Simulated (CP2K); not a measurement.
**A self-consistent single point of SnTe (rock salt with one atom displaced, which leaves I4mm; 2 atoms in the cell) with CP2K**

Method of the run: PBEsol, GPW, DZVP-MOLOPT-SR-GTH basis, GTH-PBE potentials (GTH_POTENTIALS) run with CP2K.

This input was run:

```
&GLOBAL
  PROJECT bulk
  RUN_TYPE ENERGY_FORCE
  PRINT_LEVEL MEDIUM
&END GLOBAL
&FORCE_EVAL
  METHOD Quickstep
  STRESS_TENSOR ANALYTICAL
  &DFT
    BASIS_SET_FILE_NAME BASIS_MOLOPT
    POTENTIAL_FILE_NAME GTH_POTENTIALS
    &QS
      METHOD GPW
      EPS_DEFAULT 1E-10
    &END QS
    &MGRID
      CUTOFF 400
      REL_CUTOFF 50
      NGRIDS 5
    &END MGRID
    &SCF
      SCF_GUESS ATOMIC
      EPS_SCF 1E-7
      MAX_SCF 100
      ADDED_MOS 4
      &DIAGONALIZATION
        ALGORITHM STANDARD
      &END DIAGONALIZATION
      &MIXING
        METHOD BROYDEN_MIXING
        ALPHA 0.4
        NBUFFER 10
      &END MIXING
      &SMEAR ON
        METHOD FERMI_DIRAC
        ELECTRONIC_TEMPERATURE [K] 116.05
      &END SMEAR
    &END SCF
    &KPOINTS
      SCHEME MONKHORST-PACK 3 3 3
    &END KPOINTS
    &XC
      &XC_FUNCTIONAL
        &PBE
          PARAMETRIZATION PBESOL
        &END PBE
      &END XC_FUNCTIONAL
    &END XC
    &PRINT
      &MO
        EIGENVALUES T
        OCCUPATION_NUMBERS T
        NDIGITS 8
        FILENAME mo
        &EACH
          QS_SCF 0
        &END EACH
        ADD_LAST NUMERIC
      &END MO
      &MULLIKEN ON
      &END MULLIKEN
    &END PRINT
  &END DFT
  &SUBSYS
    &CELL
      A 4.44657000 0.00000000 0.00000000
      B 2.22328500 3.85084300 0.00000000
      C 2.22328500 1.28361400 3.63060900
      PERIODIC XYZ
    &END CELL
    &COORD
      SCALED
      Sn       0.00795100     0.00795100    -0.00795100
      Te       0.50000000     0.50000000     0.50000000
    &END COORD
    &KIND Sn
      BASIS_SET DZVP-MOLOPT-SR-GTH-q4
      POTENTIAL GTH-PBE-q4
    &END KIND
    &KIND Te
      BASIS_SET DZVP-MOLOPT-SR-GTH-q6
      POTENTIAL GTH-PBE-q6
    &END KIND
  &END SUBSYS
  &PRINT
    &FORCES ON
    &END FORCES
    &STRESS_TENSOR ON
    &END STRESS_TENSOR
  &END PRINT
&END FORCE_EVAL
```

Output, abridged:

```
 GLOBAL| Method name                                                        CP2K
 GLOBAL| Project name                                                       bulk
 GLOBAL| Run type                                                   ENERGY_FORCE

 CELL| Volume [angstrom^3]:                                            62.167074
 CELL| Vector a [angstrom]:       4.447     0.000     0.000   |a| =     4.446570
 CELL| Vector b [angstrom]:       2.223     3.851     0.000   |b| =     4.446570
 CELL| Vector c [angstrom]:       2.223     1.284     3.631   |c| =     4.446570
 CELL| Angle (b,c), alpha [degree]:                                    60.000002
 CELL| Angle (a,c), beta  [degree]:                                    59.999998
 CELL| Angle (a,b), gamma [degree]:                                    60.000003
 CELL| Numerically orthorhombic:                                              NO
 CELL| Periodicity                                                           XYZ

 DFT| Spin restricted Kohn-Sham (RKS) calculation                            RKS
 DFT| Multiplicity                                                             1
 DFT| Number of spin states                                                    1
 DFT| Charge                                                                   0
 DFT| XC density smoothing                                                  NONE
 DFT| XC derivatives                                                          PW

 QS| Method:                                                                 GPW
 QS| Density plane wave grid type                        NON-SPHERICAL FULLSPACE
 QS| Number of grid levels:                                                    5
 QS| Density cutoff [a.u.]:                                                200.0
 QS| Multi grid cutoff [a.u.]: 1) grid level                               200.0
   [... lines left out ...]
 BRILLOUIN| Wavefunction type                                            COMPLEX
 BRILLOUIN| List of Kpoints [2 Pi/Bohr]                                       14
 BRILLOUIN| Number           Weight            X              Y              Z
 BRILLOUIN|     1           0.07407       -0.33333       -0.33333       -0.33333
 BRILLOUIN|     2           0.07407       -0.33333       -0.33333        0.00000
 BRILLOUIN|     3           0.07407       -0.33333       -0.33333        0.33333
   [... 11 lines left out ...]
 *******************************************************************************

 Extrapolation method: initial_guess

 Re-scaling the density matrix to get the right number of electrons
                  # Electrons              Trace(P)               Scaling factor
                           10                10.000                        1.000

 Number of electrons:                                                         10
 Number of occupied orbitals:                                                  5
 Number of molecular orbitals:                                                 9

 Number of orbital functions:                                                 26
 Number of independent orbital functions:                                     26
 SCF WAVEFUNCTION OPTIMIZATION

  Step     Update method      Time    Convergence         Total energy    Change
     1 NoMix/Diag. 0.40E+00      -     1.93409331       -11.7206052981 -1.17E+01
     2 Broy./Diag. 0.40E+00      -     0.04469424       -11.6640104173  5.66E-02
     3 Broy./Diag. 0.40E+00      -     0.02194214       -11.6739737565 -9.96E-03
     4 Broy./Diag. 0.40E+00      -     0.00390901       -11.6587575336  1.52E-02
     5 Broy./Diag. 0.40E+00      -     0.00047833       -11.6534616698  5.30E-03
     6 Broy./Diag. 0.40E+00      -     0.00005046       -11.6534741826 -1.25E-05
     7 Broy./Diag. 0.40E+00      -     0.00001163       -11.6534125667  6.16E-05
     8 Broy./Diag. 0.40E+00      -     0.00000403       -11.6534321427 -1.96E-05
     9 Broy./Diag. 0.40E+00      -     0.00000138       -11.6534419504 -9.81E-06
    10 Broy./Diag. 0.40E+00      -     0.00000007       -11.6534433000 -1.35E-06
  *** SCF run converged in    10 steps ***

  Electronic density on regular grids:        -10.0000000000       -0.0000000000
  Core density on regular grids:                9.9999999965       -0.0000000035
  Total charge density on r-space grids:       -0.0000000035
  Total charge density g-space grids:          -0.0000000035

  Overlap energy of the core charge distribution:               0.00000000002948
  Self energy of the core charge distribution:                -25.12194509279122
  Core Hamiltonian energy:                                      5.16935370481207
  Hartree energy:                                              11.11076243689361
  Exchange-correlation energy:                                 -2.81161434898359
  Electronic entropic energy:                                  -0.00000000000000
  Fermi energy:                                                 0.19265709067774

  Total energy:                                               -11.65344330003965
  Total energy (extrapolated to T->0):                        -11.65344330003965

                     Mulliken Population Analysis

 #  Atom  Element  Kind  Atomic population                           Net charge
       1     Sn       1          3.892729                              0.107271
       2     Te       2          6.107271                             -0.107271
 # Total charge                             10.000000                 -0.000000

 ENERGY| Total FORCE_EVAL ( QS ) energy [hartree]            -11.653443263913763

 FORCES| Atomic forces [hartree/bohr]
 FORCES|   Atom     x               y               z               |f|
 FORCES|      1  2.20799049E-04  1.27509816E-04 -1.80288896E-04   3.12274013E-04
 FORCES|      2 -2.24264976E-04 -1.29510948E-04  1.83129373E-04   3.17181702E-04
 FORCES| Sum    -3.46592667E-06 -2.00113158E-06  2.84047704E-06
 FORCES| Total atomic force                                       4.90769652E-06

 STRESS| Analytical stress tensor [bar]
 STRESS|                        x                   y                   z
 STRESS|      x        2.39797677565E+04   3.41147913827E+02  -4.82329035313E+02
 STRESS|      y        3.41147913827E+02   2.35856410382E+04  -2.78352803207E+02
 STRESS|      z       -4.82329035313E+02  -2.78352803207E+02   2.37826653192E+04
 STRESS| 1/3 Trace                                             2.37826913713E+04
```

The run converged in 10 iterations.

The starting cell has typed, rounded lattice constants, without a prior relaxation at this level. Its lattice was rescaled by up to half a per cent. One atom was moved a little off its site on purpose. The 3×3×3 k-mesh is coarse and misses the L point, where SnTe has its narrow gap, so the small forces, and whether they push the atom back or further off its site, shouldn't be taken as converged. Values carry the incompleteness of an atom-centred basis. The potentials were made for another functional than the one used.
